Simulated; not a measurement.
## A computed series for SiC: response to strain

The reference is SiC (space group P6_3mc, No. 186; a = 3.094 Å, c = 10.129 Å). Axes: x lies along a and z along c of the hexagonal cell.

Strains are applied to the cell and any free atomic positions relax; under biaxial strain the out-of-plane vector relaxes too.

Levels (PAW, earlier PAW set): PBE (420 eV, no SOC); r2SCAN (500 eV, scalar-relativistic without spin-orbit coupling).

The base cell above is that of PBE; each level relaxes its own structures.

Notes on the quantities. pressure: mean of the normal stresses, compression positive.

```tsv
case	pressure, PBE	pressure, r2SCAN
biaxial strain −4.99 %, plane normal [001], relaxed out of plane	23.69 GPa	?
biaxial strain −4.49 %, plane normal [001], relaxed out of plane	20.90 GPa	22.58 GPa
tensor shear ε_xy = +0.91 %	0.02 GPa	?
```

Q: Complete the table.

A: 
- biaxial strain −4.99 %, plane normal [001], relaxed out of plane, pressure, r2SCAN: 25.60 GPa
- tensor shear ε_xy = +0.91 %, pressure, r2SCAN: 0.02 GPa

The two levels differ by at most about 1.91 GPa. They put the cases in the same order.

No phonon test of stability was made.
